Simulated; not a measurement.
Cubic perovskite RbZnF₃, treated with HSE06 (PAW).

Numerical settings: plane-wave cutoff 460 eV, 6×6×6 k mesh, Fermi–Dirac smearing 0.01 eV, scalar-relativistic PAW data made under PBE.

Results at a series of volumes:

| V (Å³/atom) | E − E_lowest (meV/atom) | P (GPa) |
|---|---|---|
| 13.453 | 9.79 | 4.52 |
| 13.807 | 2.48 | 2.17 |
| 14.161 | 0.00 | 0.12 |
| 14.393 | 0.71 | -1.07 |
| 14.869 | 7.12 | -3.19 |

Fit the third-order Birch–Murnaghan equation and give B0 and B′.

V0 = 14.183 Å³/atom, B0 = 75.4 GPa, B′ = 4.7 (fit to the energies at full precision).

Measured, for comparison: equilibrium volume per atom 14.01 Å³/atom (temperature not stated, not corrected to a static lattice; as tabulated in Moreira and Dias (2007), arXiv:cond-mat/0703451). Computed less measured: equilibrium volume per atom +1.2 %.

Note: the relaxation could not lower the start's symmetry, so the cell can be a saddle point above a distorted one.

Computed values are for the static lattice.
